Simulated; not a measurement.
Base system: SrCl$_{2}$ in the fluorite structure (space group Fm-3m, No. 225; a = 7.041 Å). Axes: x, y, z lie along the cube axes.

Computed with plane-wave PAW DFT at the PBE level (unnamed code 420 eV), no SOC.

Base values:

Smallest direct gap: 5.52 eV

One thing is altered: compressive biaxial strain of 1.00 % in the plane normal to [001], as in epitaxy on a mismatched substrate; the out-of-plane cell vector and the atoms relax.

### Question
Predict the new smallest direct gap, in-plane stress and ratio −ε⊥/ε∥.

### Answer
The smallest direct gap falls by 0.04 eV (5.52 eV → 5.48 eV); the mean in-plane stress (compression positive) comes out as +0.8 GPa; the ratio −ε⊥/ε∥ amounts to 0.53.

Stability against distortions was not tested.
